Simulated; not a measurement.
A 46-atom cell of S vacancy + S vacancy (second shell) in monolayer 1T ZrS2, charge 0, off equilibrium (a step of a relaxation). The numbers are results of PBE, PAW (plane waves to 420 eV), not measurements. 3×3×1 Γ-centred k-points, no spin polarisation. The relaxation began from host sites, with small random moves.

```
46
Lattice="14.742 0.000 0.000 -7.371 12.767 0.000 0.000 0.000 20.000" Properties=species:S:1:pos:R:3 pbc="T T T"
Zr     0.010    -0.088     9.949
S      1.826     1.063     8.578
Zr    -1.937     3.174     9.870
S      0.009     4.244     8.617
Zr    -3.752     6.441     9.960
S     -3.675     8.483    11.469
S     -1.849     7.448     8.577
Zr    -5.530     9.569    10.005
S     -5.549    11.733    11.465
S     -3.695    10.642     8.558
Zr     3.686     0.003    10.003
S      3.637     2.140    11.454
S      5.523     1.068     8.545
Zr     1.890     3.225     9.925
S      1.782     5.283    11.468
S      3.686     4.252     8.525
Zr     0.032     6.411     9.940
S     -0.020     8.464    11.457
S      1.828     7.445     8.507
Zr    -1.841     9.588    10.007
S     -1.849    11.707    11.458
S     -0.003    10.634     8.546
Zr     7.365    -0.002    10.001
S      7.373     2.120    11.461
S      9.222     1.067     8.554
Zr     5.530     3.184    10.015
S      5.518     5.326    11.453
S      7.367     4.262     8.548
Zr     3.661     6.393    10.009
S      3.683     8.517    11.460
S      5.520     7.447     8.551
Zr     1.842     9.573    10.005
S      1.849    11.708    11.456
S      3.687    10.640     8.547
Zr    11.059    -0.015     9.994
S     11.121     2.179    11.472
S     12.930     1.089     8.601
Zr     9.207     3.192    10.009
S      9.254     5.345    11.461
S     11.066     4.279     8.571
Zr     7.362     6.380    10.001
S      7.371     8.512    11.461
S      9.214     7.444     8.517
Zr     5.537     9.572    10.012
S      5.555    11.736    11.469
S      7.366    10.637     8.523
```

Task: Which atoms (counted from 1) feel the largest forces, and how much energy is released by the end of this relaxation?

Result: 
| atom | Fx | Fy | Fz | size (eV/Å) |
|---|---|---|---|---|
| Zr14 | 0.76 | 0.18 | -0.08 | 0.79 |
| Zr1 | 0.21 | -0.70 | -0.06 | 0.74 |
| Zr5 | -0.39 | 0.48 | -0.09 | 0.63 |
| Zr17 | 0.40 | 0.45 | -0.11 | 0.61 |
| Zr3 | -0.45 | -0.15 | -0.31 | 0.57 |
| Zr29 | 0.50 | 0.20 | 0.15 | 0.56 |
Relaxation lowers the energy by 1.43 eV.
